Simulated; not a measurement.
Here is the system:

A slab with vacuum along the third vector:

```
CELL_PARAMETERS angstrom
      4.80875     0.00000     0.00000
      2.40438     4.58998     0.00000
      0.00000     0.00000    27.50000
ATOMIC_POSITIONS crystal
  Al 0.50655 0.94148 0.30335
  O  0.09404 0.10572 0.31152
  O  0.53186 0.59893 0.32525
  Al 0.12745 0.78011 0.34625
  O  0.67668 0.03654 0.35609
  Al 0.83413 0.33176 0.36365
  O  0.09989 0.49075 0.38189
  O  0.17618 0.96150 0.40217
  Al 0.43719 0.13205 0.41399
  O  0.60355 0.40812 0.42623
  Al 0.16059 0.68623 0.44366
  O  0.73034 0.85326 0.45601
  O  0.19004 0.32499 0.47235
  Al 0.75711 0.49133 0.48394
  O  0.31488 0.76980 0.50000
  Al 0.47864 0.04827 0.51606
  O  0.74523 0.21462 0.52765
  O  0.81380 0.68634 0.54399
  Al 0.07702 0.85337 0.55634
  O  0.24187 0.13148 0.57377
  Al 0.79944 0.40755 0.58601
  O  0.36789 0.57810 0.59783
  O  0.82083 0.04886 0.61811
  Al 0.39609 0.20785 0.63635
  O  0.94343 0.50306 0.64391
  Al 0.13776 0.75949 0.65375
  O  0.36099 0.94068 0.67475
  O  0.42996 0.43388 0.68848
  Al 0.67823 0.59812 0.69665
```

Slab: 29 atoms, Al12O17, 11.1 Å thick at the start; k 6x6x1, smearing 0.025 eV, dipole-corrected; all atoms relaxed; symmetry of the start imposed; no spin (no spin-polarised run to compare, though such a face may carry moments), no spin-orbit, no U. The slab shows no gap on its mesh.

**Question.** Predict the ionisation potential (bulk valence edge below the top vacuum level) from PBE.

**Answer.** 7.73 eV

**Question.** Estimate the work function of the top face that PBE returns for this input.

**Answer.** 4.37 eV
